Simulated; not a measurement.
We consider antiferromagnetic (type II) rock-salt FeO, described by RPBE (PAW).

Run with plane-wave cutoff 520 eV, 14×14×14 k mesh, Fermi–Dirac smearing 0.01 eV, spin-polarised with opposed moments, scalar-relativistic PAW data made under PBE.

Shape and atoms are relaxed at each volume.

Pressure at four volumes; x = ln(V/10.047 Å³). One pressure is withheld.

```tsv
V (Å³/atom)	x	P (GPa)
9.645	-0.0408	?
9.846	-0.0202	3.27
10.047	0.0000	0.00
10.449	0.0392	-5.64
```

### Question
Pass a parabola P(x) through the three rows shown, estimate the bulk modulus and its pressure derivative near zero pressure, and predict the withheld pressure.

### Answer
Slopes between the rows: (0.00 − (3.27))/(0.0000 − (-0.0202)) = -161.88 and (-5.64 − (0.00))/(0.0392 − (0.0000)) = -143.88 GPa. Their difference over the span 0.0594 is c = 18.00/0.0594 = 303.0 GPa, so P(x) = 3.27 + (-161.88)(x − (-0.0202)) + 303.0 (x − (-0.0202))(x − (0.0000)). At the middle row B = −dP/dx = −[-161.88 + 303.0 × 0.0202] = 155.8 GPa, and B′ = dB/dP = 2c/B = 3.9. At x = -0.0408 the parabola gives 6.86 GPa; the run gives 6.88 GPa. The Birch–Murnaghan fit to the energies at all volumes has B0 = 155 GPa and B′ = 4.0.

Measured, for comparison: bulk modulus 179 ± 1 GPa (300 K, copied from a table, unchecked, parameter at 300 K and zero pressure of a thermodynamic fit to measurements, isothermal; as tabulated in BurnMan's mineral tables). Computed (rounded) less measured: bulk modulus not scored (unchecked).

Note: the gap of the solid is closed in this run; this level leaves the solid without a gap, although one is measured; the bulk modulus comes from volumes at which shape and atoms were relaxed.
